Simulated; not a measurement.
## A computed series for SnS2: stacking variants

Base system: SnS2 in the CdI2 type structure (space group P-3m1, No. 164; a = 3.6695 Å, c = 5.8076 Å; layered, stacked along the Cartesian z axis).

Each stacking is fully relaxed; shifts [u, v] are in units of the layer's in-plane vectors (at 120° in hexagonal layers), while a₁, a₂ are such vectors taken at 60°.

Calculations: unnamed code, PBE-D3(BJ), PAW, cutoff 420 eV, without spin-orbit coupling, earlier PAW set.

Candidates:
(a) two layers a cell, second shifted by (a₁+a₂)/3, start P-3m1
(b) two layers a cell, second turned by 180° and shifted by (a₁+a₂)/3, start P6_3mc
(c) one layer a cell, next layer shifted by (a₁+a₂)/3, start R-3m

Notes on the quantities. energy relative to the base: σ→0.

Question: Order them by energy relative to the base, highest first.

Answer: (a) two layers a cell, second shifted by (a₁+a₂)/3, start P-3m1 (+18 meV/atom), (c) one layer a cell, next layer shifted by (a₁+a₂)/3, start R-3m (+5 meV/atom), (b) two layers a cell, second turned by 180° and shifted by (a₁+a₂)/3, start P6_3mc (+1 meV/atom)

Whether these cells are dynamically stable was not tested.
